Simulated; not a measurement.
## Phonons of cubic perovskite NaNbO$_{3}$ at temperature

Method: the stochastic self-consistent harmonic approximation in a 2×2×2 supercell, DFT at the PBE level. The cell was generated from a structure type, relaxed within its symmetry, and need not be the phase found at ambient conditions. The cell is fixed at its relaxed static size. Melting and transitions to other phases are not modelled. No magnetic order is allowed for. Frequencies in cm⁻¹ at q = (0.00, 0.00, 0.00) (fractions of the primitive reciprocal vectors), each column in ascending order, rows equal in every column written once; i marks an imaginary mode. The auxiliary (Gaussian) frequencies are positive by construction; the free-energy Hessian decides stability. At Γ the LO-TO splitting is left out.

```csv
harmonic,Gaussian 300 K,Hessian 300 K,Gaussian 1000 K,Hessian 1000 K
204i,99,69,161,140
108,154,146,188,169
171,217,209,234,219
510,523,516,539,524
```

The pressure at 300 K in this cell comes out as 0.08 ± 0.04 GPa, the pressure at 1000 K in this cell comes out as 2.02 ± 0.07 GPa and the pressure near 300 K by path-integral sampling of the fitted surface is -0.86 GPa. The pressure near 1000 K by path-integral sampling of the fitted surface is 1.64 GPa and the static pressure is 0.00 GPa. The largest statistical error of the Hessian column at 300 K is 8.5 cm⁻¹ and the largest statistical error of the Hessian column at 1000 K comes out as 2.7 cm⁻¹.

Over all wave vectors of the supercell the softest harmonic mode is 204i cm⁻¹ at q = (0.00, 0.00, 0.00); the softest of the Hessian is 25 cm⁻¹ at q = (0.00, 0.50, 0.50) at 300 K (error 3; the run's verdict: stable), 61 cm⁻¹ at q = (0.00, 0.50, 0.50) at 1000 K (error 3; the run's verdict: stable). A stable verdict is local, and a supercell this small can stiffen soft modes, so the symmetric phase can look stable where the real crystal is distorted.
